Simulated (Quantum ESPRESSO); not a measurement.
# Quantum ESPRESSO run on BiPO4 (P2_1/m, 12 atoms in the cell): self-consistent single point

Method of the run: PBEsol, PseudoDojo standard norm-conserving (PBESOL) pseudopotentials (plane waves; Quantum ESPRESSO).

Input as run:

```fortran
&CONTROL
    calculation = 'scf'
    prefix = 'scf'
    outdir = './work'
    pseudo_dir = './'
    tprnfor = .true.
    tstress = .true.
/
&SYSTEM
    ibrav = 0
    nat = 12
    ntyp = 3
    ecutwfc = 85
    occupations = 'fixed'
    nbnd = 46
/
&ELECTRONS
    conv_thr = 1.0e-11
/
ATOMIC_SPECIES
Bi   208.9804  Bi.upf
P     30.9738  P.upf
O     15.9990  O.upf
ATOMIC_POSITIONS {alat}
Bi    0.7850083411    0.3798178192    0.8607515149
Bi    0.1208381791    1.1394534576    0.1356962577
P     0.3134815221    0.3798178192    0.3404463460
P     0.5923649981    1.1394534576    0.6560014266
O     0.1748620691    0.6349642374    0.1878304051
O     0.7309844511    0.8843070394    0.8086173675
O     0.7309844511    1.3945998758    0.8086173675
O     0.1748620691    0.1246714010    0.1878304051
O     0.6551023272    1.1394534576    0.3376861857
O     0.2507441929    0.3798178192    0.6587615869
O     0.6364386856    0.3798178192    0.3080916868
O     0.2694078346    1.1394534576    0.6883560858
K_POINTS {automatic}
3 2 3  0 0 0
CELL_PARAMETERS {angstrom}
   4.6263930000     0.0000000000     0.0000000000
   0.0000000000     7.0287460000     0.0000000000
  -0.4355910000     0.0000000000     4.6099590000
```

Output, abridged:

```
     Message from routine setup:
     using ibrav=0 with symmetry is DISCOURAGED, use correct ibrav instead
     G-vector sticks info
     --------------------
     sticks:   dense  smooth     PW     G-vecs:    dense   smooth      PW
     Sum        3139    3139    867               107107   107107   15353

     bravais-lattice index     =            0
     lattice parameter (alat)  =       8.7426  a.u.
     unit-cell volume          =    1011.6121 (a.u.)^3
     number of atoms/cell      =           12
     number of atomic types    =            3
     number of electrons       =        88.00
     number of Kohn-Sham states=           46
     kinetic-energy cutoff     =      85.0000  Ry
     charge density cutoff     =     340.0000  Ry
     scf convergence threshold =      1.0E-11
     mixing beta               =       0.7000
     number of iterations used =            8  plain     mixing
     Exchange-correlation= PBESOL
                           (   1   4  10   8   0   0   0)

     crystal axes: (cart. coord. in units of alat)
               a(1) = (   1.000000   0.000000   0.000000 )
               a(2) = (   0.000000   1.519271   0.000000 )
               a(3) = (  -0.094153   0.000000   0.996448 )

     reciprocal axes: (cart. coord. in units 2 pi/alat)
               b(1) = (  1.000000 -0.000000  0.094489 )
               b(2) = (  0.000000  0.658210 -0.000000 )
               b(3) = (  0.000000  0.000000  1.003565 )

     ./Bi.upf
     Pseudo is Norm-conserving + core correction, Zval = 15.0
     Using radial grid of 1474 points,  8 beta functions with:

     ./P.upf
     Pseudo is Norm-conserving + core correction, Zval =  5.0
     Using radial grid of 1298 points,  6 beta functions with:

     ./O.upf
     Pseudo is Norm-conserving + core correction, Zval =  6.0
     Using radial grid of  936 points,  5 beta functions with:

     atomic species   valence    mass     pseudopotential
     Bi               15.00   208.98040     Bi( 1.00)
     P                 5.00    30.97380     P ( 1.00)
     O                 6.00    15.99900     O ( 1.00)

      4 Sym. Ops., with inversion, found ( 2 have fractional translation)

   Cartesian axes

     site n.     atom                  positions (alat units)
         1        Bi     tau(   1) = (   0.7850083   0.3798178   0.8607515  )
         2        Bi     tau(   2) = (   0.1208382   1.1394535   0.1356963  )
         3        P      tau(   3) = (   0.3134815   0.3798178   0.3404463  )
         4        P      tau(   4) = (   0.5923650   1.1394535   0.6560014  )
         5        O      tau(   5) = (   0.1748621   0.6349642   0.1878304  )
         6        O      tau(   6) = (   0.7309845   0.8843070   0.8086174  )
         7        O      tau(   7) = (   0.7309845   1.3945999   0.8086174  )
         8        O      tau(   8) = (   0.1748621   0.1246714   0.1878304  )
         9        O      tau(   9) = (   0.6551023   1.1394535   0.3376862  )
        10        O      tau(  10) = (   0.2507442   0.3798178   0.6587616  )
        11        O      tau(  11) = (   0.6364387   0.3798178   0.3080917  )
        12        O      tau(  12) = (   0.2694078   1.1394535   0.6883561  )

     number of k points=    10
                       cart. coord. in units 2pi/alat
        k(    1) = (   0.0000000   0.0000000   0.0000000), wk =   0.1111111
        k(    2) = (   0.0000000   0.0000000   0.3345216), wk =   0.2222222
        k(    3) = (   0.0000000  -0.3291051   0.0000000), wk =   0.1111111
        k(    4) = (   0.0000000  -0.3291051   0.3345216), wk =   0.2222222
        k(    5) = (   0.3333333   0.0000000   0.0314964), wk =   0.2222222
        k(    6) = (   0.3333333   0.0000000   0.3660180), wk =   0.2222222
        k(    7) = (   0.3333333   0.0000000  -0.3030253), wk =   0.2222222
        k(    8) = (   0.3333333  -0.3291051   0.0314964), wk =   0.2222222
        k(    9) = (   0.3333333  -0.3291051   0.3660180), wk =   0.2222222
        k(   10) = (   0.3333333  -0.3291051  -0.3030253), wk =   0.2222222

     Dense  grid:   107107 G-vectors     FFT dimensions: (  54,  80,  54)

     Initial potential from superposition of free atoms

     starting charge      87.9982, renormalised to      88.0000

     Self-consistent Calculation

     iteration #  1     ecut=    85.00 Ry     beta= 0.70
     Davidson diagonalization with overlap
     ethr =  1.00E-02,  avg # of iterations =  2.0

     total energy              =    -617.25659146 Ry
     estimated scf accuracy    <       3.00996443 Ry

     iteration #  2     ecut=    85.00 Ry     beta= 0.70
     Davidson diagonalization with overlap
     ethr =  3.42E-03,  avg # of iterations =  3.0

     total energy              =    -618.20745429 Ry
     estimated scf accuracy    <       2.25433294 Ry

     iteration #  3     ecut=    85.00 Ry     beta= 0.70
     Davidson diagonalization with overlap
     ethr =  2.56E-03,  avg # of iterations =  2.0

     total energy              =    -618.57018938 Ry
     estimated scf accuracy    <       0.03390622 Ry

   [... 10 blocks of this kind left out ...]

     iteration # 14     ecut=    85.00 Ry     beta= 0.70
     Davidson diagonalization with overlap
     ethr =  1.00E-13,  avg # of iterations =  2.0

     total energy              =    -618.60191307 Ry
     estimated scf accuracy    <          2.2E-11 Ry

     iteration # 15     ecut=    85.00 Ry     beta= 0.70
     Davidson diagonalization with overlap
     ethr =  1.00E-13,  avg # of iterations =  2.0

     End of self-consistent calculation

          k = 0.0000 0.0000 0.0000 ( 13369 PWs)   bands (ev):

   -14.2554 -14.0155 -13.9502 -13.8942 -13.8742 -13.8663 -13.8636 -13.8528
   -13.8009 -13.7903 -13.5837 -12.9546 -10.6009 -10.5628 -10.4865 -10.2793
   -10.2368 -10.1211  -3.2158  -2.5579   0.6522   1.2185   1.4301   1.6959
     1.7703   2.6359   3.3552   3.3928   3.7468   4.0067   4.0954   4.2193
     4.6179   4.7697   5.0791   5.2948   5.2990   5.5246   5.7767   6.0574
     6.1024   6.3694   6.4510   6.5821  12.7427  14.0394

          k = 0.0000 0.0000 0.3345 ( 13378 PWs)   bands (ev):

   -14.1517 -14.0528 -13.9060 -13.8876 -13.8776 -13.8543 -13.8528 -13.8395
   -13.8027 -13.7903 -13.4262 -13.0601 -10.9722 -10.5654 -10.5196 -10.2622
   -10.2162 -10.1451  -2.7368  -2.2305   0.1377   0.9383   1.0718   1.7128
     2.2475   2.3863   2.4889   2.5433   3.2784   3.6347   4.0222   4.7533
     5.1733   5.2677   5.2781   5.3814   5.6209   5.6912   5.8421   6.2401
     6.6594   6.7642   6.9050   6.9421  12.1354  12.7213

   [... 8 blocks of this kind left out ...]

     highest occupied, lowest unoccupied level (ev):     7.6118   12.1144

!    total energy              =    -618.60191307 Ry
     estimated scf accuracy    <          2.5E-13 Ry

     The total energy is the sum of the following terms:
     one-electron contribution =    -177.27749063 Ry
     hartree contribution      =     146.54989567 Ry
     xc contribution           =    -160.61711754 Ry
     ewald contribution        =    -427.25720057 Ry

     convergence has been achieved in  15 iterations

     Forces acting on atoms (cartesian axes, Ry/au):

     atom    1 type  1   force =    -0.01111921    0.00000000   -0.01297489
     atom    2 type  1   force =     0.01111921    0.00000000    0.01297489
     atom    3 type  2   force =    -0.00052240    0.00000000   -0.00039717
     atom    4 type  2   force =     0.00052240    0.00000000    0.00039717
     atom    5 type  3   force =    -0.01974110    0.04805435   -0.02186002
     atom    6 type  3   force =     0.01974110   -0.04805435    0.02186002
     atom    7 type  3   force =     0.01974110    0.04805435    0.02186002
     atom    8 type  3   force =    -0.01974110   -0.04805435   -0.02186002
     atom    9 type  3   force =     0.00721452    0.00000000   -0.06543355
     atom   10 type  3   force =    -0.00721452    0.00000000    0.06543355
     atom   11 type  3   force =     0.06521557    0.00000000   -0.00108394
     atom   12 type  3   force =    -0.06521557    0.00000000    0.00108394

     Total force =     0.174550     Total SCF correction =     0.000001

          total   stress  (Ry/bohr**3)                   (kbar)     P=      130.87
   0.00090503   0.00000000   0.00005395          133.13        0.00        7.94
   0.00000000   0.00084828   0.00000000            0.00      124.79        0.00
   0.00005395   0.00000000   0.00091560            7.94        0.00      134.69

   JOB DONE.
```

The run converged in 15 iterations.

The starting cell comes from a database of computed structures (which also holds hypothetical and non-ambient phases and stackings), without a prior relaxation at this level. Its lattice was rescaled by a random factor within 2.5 % of one. Spin-orbit coupling is off. With a pressure of about 13 GPa the cell is away from its equilibrium volume at this level. Forces in this geometry exceed 1 eV/Å.

Cost on one core of a shared machine: roughly 2 min.
